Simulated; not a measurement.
Cell of fcc Ag (0 0 1) on rock-salt MgO (0 0 1) (film strained to the substrate, faces as cut), relaxed at this level with a, b, gamma of the cell held:

```
Ag3Mg4O4
1.0
    3.00755    -0.00033     0.03616
   -0.00038     3.00718     0.05964
   -0.38446    -0.64786    30.01626
Mg O Ag
8 8 6
Direct
  0.05989   0.17442   0.11101
  0.55970   0.67364   0.03958
  0.06035   0.17618   0.25272
  0.56012   0.67528   0.18184
  0.06088   0.17801   0.39445
  0.56060   0.67709   0.32358
  0.06146   0.17987   0.53663
  0.56119   0.67893   0.46525
  0.55988   0.67443   0.11098
  0.05959   0.17358   0.04019
  0.56035   0.67622   0.25279
  0.06012   0.17533   0.18193
  0.56085   0.67804   0.39449
  0.06058   0.17714   0.32364
  0.56161   0.67984   0.53619
  0.06115   0.17899   0.46542
  0.06071   0.17747   0.68857
  0.56036   0.67708   0.62372
  0.06130   0.17752   0.82106
  0.56099   0.67753   0.75511
  0.06165   0.17743   0.95244
  0.56147   0.67730   0.88760
```

Calculation: PBE (plane waves to 420 eV, PAW). Spin–orbit coupling is left out; the runs are not spin-polarised. Its k-point mesh 10×10×1, Fermi–Dirac width 0.05 eV.

### Question
Give the plane-averaged electrostatic potential energy of an electron along the normal (the smooth PAW potential), about its mean over the cell.

### Answer
```tsv
z (Å)	V (eV)
0.000	7.46
0.278	6.37
0.695	-0.48
0.973	-8.22
1.390	-8.83
1.668	-1.42
1.946	4.75
2.363	6.00
2.641	4.02
3.058	-6.91
3.336	-10.78
3.753	-2.88
4.031	4.06
4.309	5.92
4.726	4.54
5.004	-1.83
5.421	-10.72
5.699	-7.82
5.977	-0.10
6.394	5.81
6.672	5.75
7.089	-0.57
7.367	-8.20
7.784	-8.75
8.062	-1.33
8.340	4.74
8.757	5.88
9.035	3.78
9.453	-7.21
9.731	-10.80
10.009	-6.49
10.426	4.22
10.704	5.95
11.121	4.41
11.399	-2.16
11.816	-10.77
12.094	-7.57
12.372	0.21
12.789	5.83
13.067	5.69
13.484	-0.91
13.762	-8.45
14.040	-10.53
14.457	-0.96
14.735	4.92
15.152	5.93
15.430	3.70
15.847	-7.35
16.125	-10.84
16.403	-6.43
16.820	4.51
17.098	6.79
17.515	7.48
17.793	6.11
18.071	2.65
18.488	-2.21
18.766	-3.05
19.183	-0.07
19.461	3.31
19.878	3.94
20.156	0.66
20.434	-2.19
20.851	-2.60
21.129	-0.10
21.546	4.73
21.824	4.55
22.102	1.35
22.519	-2.72
22.797	-2.85
23.214	0.93
23.492	4.20
23.909	3.41
24.187	0.00
24.465	-2.55
24.882	-2.27
25.160	0.55
25.577	5.07
25.855	4.04
26.133	0.66
26.550	-2.92
26.828	-2.59
27.246	1.61
27.524	4.55
27.941	2.42
28.219	-0.92
28.497	-2.90
28.914	-1.57
29.192	1.78
29.609	6.73
29.887	7.56
```
